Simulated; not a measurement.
## SnO2: pressure −1 GPa

Base system: SnO$_{2}$ in the rutile structure (space group P4_2/mnm, No. 136; a = 4.828 Å, c = 3.238 Å).

One thing is altered: a negative pressure, −1 GPa.

Calculations: PBE (plane waves to 420 eV, PAW, without spin-orbit coupling), earlier PAW set. Γ-centred 7×7×10 mesh, Fermi–Dirac width 0.05 eV.

| quantity | base | changed | shift |
|---|---|---|---|
| volume per atom | 12.58 Å³ | 12.65 Å³ | +0.077 Å³ |
| density | 6.63 g/cm³ | 6.59 g/cm³ | -0.04 g/cm³ |
| c/a ratio | 0.671 | 0.670 | -0.001 |
| shortest interatomic distance | 3.948 bohr | 3.953 bohr | +0.005 bohr |
| band gap | 0.68 eV | 0.63 eV | -0.056 eV |
| gap character | direct at Γ | direct at Γ | – |
| electron mass | 0.16 mₑ along c, 0.17 mₑ across (at Γ) | 0.15 mₑ along c, 0.17 mₑ across (at Γ) | – |
| hole mass | – | 1.9 mₑ along c, 1.3 mₑ across (at Γ) | – |
| valence-band top at Γ (three highest levels, from the VBM) | 0.00, -0.73, -0.73 eV | 0.00, -0.73, -0.73 eV | – |

Final structure:

```
SnO2
1.0
    4.84000     0.00000     0.00000
    0.00000     4.84000     0.00000
    0.00000     0.00000     3.24104
Sn O
2 4
Cartesian
  0.00000   0.00000   0.00000
  2.42000   2.42000   1.62052
  1.48460   1.48460   0.00000
  3.90460   0.93540   1.62052
  0.93540   3.90460   1.62052
  3.35539   3.35539   0.00000
```

Cost of the whole job for the changed cell (relaxation, final SCF and bands): about 40 core-seconds (a rough figure).

Load acts through the strain it causes; cell and atoms are relaxed under it. Masses are band curvatures over ±0.01 Å⁻¹ around the edge. No phonon test of stability was made.

The program is a first-principles code.
